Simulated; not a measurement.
Consider CsSnBr₃ in the cubic perovskite structure (space group Pm-3m, No. 221; a = 5.764 Å). Axes: x, y, z lie along the cube axes.

The change: biaxial strain +4.27 %, plane normal [001], relaxed out of plane (Cartesian); in-plane vectors clamped, the third vector and the atoms free.

Levels (PAW, earlier PAW set): PBEsol (420 eV, no spin-orbit coupling); HSE06 (420 eV, no spin-orbit coupling); PBEsol+SOC (420 eV, noncollinear with spin-orbit coupling).

At the geometry relaxed with PBEsol, these levels gave the following band gaps, in shuffled order: (a) 0.98 eV, (b) 0.46 eV, (c) 0.18 eV.

Task: Match each gap to its level.

Result: (a) HSE06; (b) PBEsol; (c) PBEsol+SOC.

Single points use the geometry relaxed with PBEsol. The hybrid gap comes from the SCF mesh plus the semilocal run's edge points and a few special points and is an upper bound. Differences between runs with and without spin-orbit coupling are approximate. Stability against distortions was not tested. Many cubic perovskites are stable only at high temperature; tilts and polar distortions were not tested. The zero or small gap of CsSnBr3 can change with the level of theory.
